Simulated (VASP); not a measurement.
YN: energy against volume

YN (rock salt, Fm-3m, 14.309 Å³/atom and stress up to 0.16 GPa in the relaxed cell, cube axes along x, y and z) under an equal strain ε along all three axes. PBEsol in VASP (plane waves, PAW), 600 eV, 12×12×12 Γ-centred mesh, Gaussian smearing 0.05 eV; ions are relaxed, or left where forces stay under 0.02 eV/Å, within the symmetry of each cell.

Here V stands for volume and E for E less E0.

```
volume (Å³/atom)  E less E0 (meV/atom)  pressure (GPa)
----------------  --------------------  --------------
13.0596                              ?               ?
13.4677                          29.35           11.57
13.6749                          16.26            8.34
13.8842                           7.13            5.32
14.0956                           1.77            2.49
14.3092                           0.00           -0.16
14.5249                           1.67           -2.64
14.7428                           6.61           -4.95
14.9628                          14.68           -7.11
15.1850                          25.72           -9.12
```

Question: Using the third-order Birch-Murnaghan form, a cubic in V^(-2/3), estimate the missing E at V = 13.0596 from the other rows, showing the fit.

Answer: With u = V^(-2/3) - 0.170, the rows have u = 0.006660, 0.004871, 0.003109, 0.001374, -0.000336, -0.002020, -0.003679, -0.005313, -0.006924. Least squares gives E = 0.073 + 412.95·u + 596359·u² + 249690·u³. Residuals (row less fit): 0.001, -0.003, 0.001, 0.003, -0.002, 0.000, -0.003, 0.004, -0.001; standard error 0.003 (degrees of freedom: 5). Its minimum lies at u = -0.000346, so V0 = (0.169654)^(-3/2) = 14.31. There d²E/du² = 1192000 and d³E/du³ = 1498000, so B0 = (4/9) × 14.31^(-7/3) × 1192000 × 0.160218 = 171 GPa (the last factor turns the table's units into GPa), and B0' = 4 + (2/3) × 0.169654 × (1498000)/1192000 = 4.1. B0' rests on the cubic coefficient alone and has a standard error well under 0.1 from these residuals. At the withheld row, u = 0.010321, so E = 0.073 + 412.95 × 0.010321 + 596359 × 0.010321² + 249690 × 0.010321³ = 68.136 meV/atom. The calculation gives 68.15 meV/atom, 0.014 meV/atom above the prediction (0.0 % of the range of E in the table). The row lies outside the fitted rows, so this is an extrapolation. The scatter of the fitted rows lies at the last printed digit.

This level leaves no gap over 0.05 eV at strain -3.00, -2.00, -1.50, -1.00, -0.50 %. Other structures, which can take over under pressure, weren't tried. The same form fitted to the pressure column gives B0' = 4.2; series where the two differ by over 0.4 aren't shown. Rows are the converged runs of the series near zero and its far end, less any whose ions stayed unrelaxed beside relaxed ones; series whose fitted rows scatter by over a few per cent of the range, as at a crossing or softening among them, aren't shown in this form.
